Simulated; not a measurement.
```yaml
crystal:
  lattice:
    - [3.44291, 0.00000, 0.00000]
    - [-1.72145, 2.98164, 0.00000]
    - [0.00000, 0.00000, 19.77797]
  atoms:
    - { symbol: Be, position: [0.00000, 0.00000, 0.00031] }
    - { symbol: S, position: [0.00000, 0.00000, 0.10750] }
    - { symbol: Be, position: [0.66667, 0.33333, 0.14326] }
    - { symbol: S, position: [0.66667, 0.33333, 0.24996] }
    - { symbol: Be, position: [0.33333, 0.66667, 0.28561] }
    - { symbol: S, position: [0.33333, 0.66667, 0.39236] }
    - { symbol: Be, position: [0.00000, 0.00000, 0.42826] }
    - { symbol: S, position: [0.00000, 0.00000, 0.53551] }
    - { symbol: Be, position: [0.33333, 0.66667, 0.57152] }
    - { symbol: S, position: [0.33333, 0.66667, 0.67871] }
    - { symbol: Be, position: [0.00000, 0.00000, 0.71445] }
    - { symbol: S, position: [0.00000, 0.00000, 0.82116] }
    - { symbol: Be, position: [0.66667, 0.33333, 0.85706] }
    - { symbol: S, position: [0.66667, 0.33333, 0.96431] }
```

Calculation: PBE (plane waves to 420 eV, PAW). No spin–orbit coupling; PBE gaps are too small against experiment. Its k-point mesh 9×9×2, Fermi–Dirac width 0.01 eV.

Task: Which polytype is this, and how does it compare with the cubic form?

Result: BeS 7H (hcchhch), stacking ACBABAC, hexagonality 57 %, space group P3m1 (a stacking that need not occur in nature); +3.3 meV/atom against 3C, layer spacing over a = 0.8207 (ideal 0.8165).
